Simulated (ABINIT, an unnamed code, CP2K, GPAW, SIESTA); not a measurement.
**Code comparison for NaBr (Fm-3m, 2 atoms in the cell)**

Band-structure calculation.

```
CELL_PARAMETERS angstrom
      0.00000     2.96450     2.96450
      2.96450     0.00000     2.96450
      2.96450     2.96450     0.00000
ATOMIC_POSITIONS crystal
  Na 0.00000 0.00000 0.00000
  Br 0.50000 0.50000 0.50000
```

Shared settings, as the unnamed code writes them: kpoints.mp_grid.grid = 5 5 5; scf.occupations.method = fermi_dirac; scf.occupations.width = 0.0007 Ry. Potentials and cutoffs stand in the table.

| code | model | gap along the path (eV) | smallest direct gap (eV) | cutoff |
|---|---|---|---|---|
| ABINIT | PBE, PAW (JTH v2.0 PBE PAW) | 4.21 | 4.21 | 816 eV |
| CP2K | PBE, GPW, DZVP-MOLOPT-SR-GTH basis, GTH-PBE potentials (GTH_POTENTIALS) | 4.22 | 4.22 | grid 950 Ry |
| unnamed code | PBE, default PAW files | 4.22 | 4.22 | default |
| SIESTA | GGA PBE, numerical atomic orbitals DZP, PseudoDojo PBE standard norm-conserving potentials (rewritten from UPF to PSML) | 4.32 | 4.32 | grid 350 Ry |
| GPAW | PBE, GPAW PAW datasets PBE (gpaw-data 1.0.1) | 4.23 | 4.23 | 850 eV |

The spread over the programs that give each value: gap along the path within 0.11 eV; smallest direct gap within 0.11 eV.

CP2K and SIESTA use small atom-centred bases, whose incompleteness enters pressures, forces and empty levels differently from a plane-wave cutoff.

The starting cell comes from a database of computed structures (which also holds hypothetical and non-ambient phases and stackings), without a prior relaxation at this level. Its lattice was rescaled by a random factor within 2.5 % of one.

Left out of this page: Quantum ESPRESSO, Elk and FLEUR (not drawn, or without a comparable value).

Keys are those of the unnamed code.
